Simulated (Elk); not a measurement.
**Converging the basis cutoff: Os (P-3m1, 2 atoms in the cell)**

```
CELL_PARAMETERS angstrom
      1.35817    -2.35243     0.00000
      1.35817     2.35243     0.00000
      0.00000     0.00000     4.29840
ATOMIC_POSITIONS crystal
  Os 0.33333 0.66667 0.26163
  Os 0.66667 0.33333 0.75000
```

Level of theory: PBE, all-electron FP-LAPW, Elk's shipped species files, default APW+lo basis (Elk).

Base settings: xctype = 20; swidth = 0.00367493 Ha; ngridk = 5 5 3; rmtscf = 0.83; maxscl = 100.

The second cell is the first with its lattice scaled by 0.98.

The mesh stays at the base's, so the ladder's end is converged at best in this setting alone.

Only quantities that move along the ladder and can be compared are tabulated.

The starting cell has typed, rounded lattice constants, without a prior relaxation at this level. Its lattice was rescaled by up to half a per cent. One atom was moved a little off its site on purpose. Spin polarisation is off. Values depend on the basis (sphere radii, cutoffs, local orbitals), which need not be converged. Without a gap this mesh is coarse (it stands for a supercell whose shortest vector is 13 Å).

Steps (rgkmax): 4.14; 4.43; 4.7; 4.95; 5.19; 5.42; 5.86; 6.26; 6.64; 7.34; 7.67; 8.13; 8.57; 9.26.

Problem. What is the coarsest rgkmax that holds the energy of the compressed cell less the first within 2 meV/atom?

Solution. Not settled: the last two steps still differ by 2.6 meV/atom, over half the tolerance, so the ladder does not show it.

Problem. What is the coarsest rgkmax that holds the free energy within 5 meV/atom?

Solution. Not settled: the last two steps still differ by 28 meV/atom, over half the tolerance, so the ladder does not show it.

| rgkmax | free energy less the last step's (meV/atom) | energy of the compressed cell less the first (meV/atom) |
|---|---|---|
| 4.14 | 11516.78 | 159.85 |
| 4.43 | 8558.49 | 9.04 |
| 4.7 | 6823.50 | -5.15 |
| 4.95 | 5483.46 | -85.56 |
| 5.19 | 4373.05 | 42.57 |
| 5.42 | 3606.84 | -84.04 |
| 5.86 | 2207.08 | 45.21 |
| 6.26 | 1377.68 | 55.09 |
| 6.64 | 801.87 | 110.53 |
| 7.34 | 246.91 | 184.06 |
| 7.67 | 147.03 | 176.58 |
| 8.13 | 65.96 | 174.23 |
| 8.57 | 28.17 | 174.41 |
| 9.26 | 0.00 | 176.99 |
